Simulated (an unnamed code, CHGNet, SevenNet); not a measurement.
**TeO2 (P4₁2₁2, No. 92): properties by level of theory**

```tsv
level (code)	lattice parameter a (Å)	c axis length (Å)
CHGNet 0.3.0	?	7.427
CHGNet-r²SCAN	4.927	?
SevenNet-l3i5	?	7.618
PBEsol (unnamed code)	4.838	?
r²SCAN (unnamed code)	4.845	7.708
```

Q: Fill in the missing entries.

A: 
- CHGNet 0.3.0, lattice parameter a (Å): 5.086
- CHGNet-r²SCAN, c axis length (Å): 7.680
- SevenNet-l3i5, lattice parameter a (Å): 4.973
- PBEsol (unnamed code), c axis length (Å): 7.470

The unnamed code's density-functional and Hartree–Fock values are scalar-relativistic unless marked +SOC, with PAW data made under PBE.

Computed values are for the static lattice.
